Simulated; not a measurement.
We consider SnS (F-43m, No. 216, 2 atoms in the cell; start mp-10013; a measured phase of this formula has another space group), described by G0W0@HSE06 (hard PAW, contour deformation).

The same calculation (at the PBEsol cell, 32.208 Å³/atom) with different numerical settings; throughout: k mesh 2×2×2:

| run | response cutoff (eV) | empty bands | quasiparticle gap on the mesh (eV) | quasiparticle gap at Γ (eV) | rough time |
|---|---|---|---|---|---|
| 1 | 100 | 269 | 1.575 | 5.845 | 70 core-s |
| 2 | 150 | 494 | 1.641 | 5.897 | 3 core-min |
| 3 | 200 | 760 | 1.679 | 5.931 | 9 core-min |
| 4 | 250 | 1062 | 1.700 | 5.950 | 20 core-min |
| 5 | 300 | 1396 | 1.711 | 5.960 | 20 core-min |

In the column quasiparticle gap on the mesh (eV) the first row differs from the last by -0.136 and the next to last by -0.011.

The last row is no converged limit: other settings stay fixed.

Spin–orbit coupling is not included.

Note: filled d or f shells below the valence bands can shift G0W0 gaps through exchange with them, which wasn't tested here. Note: GW on a hybrid start was not checked against another program.

A start named mp-… is a Materials Project structure, which need not be a measured phase.

The program is a code for electronic structure.
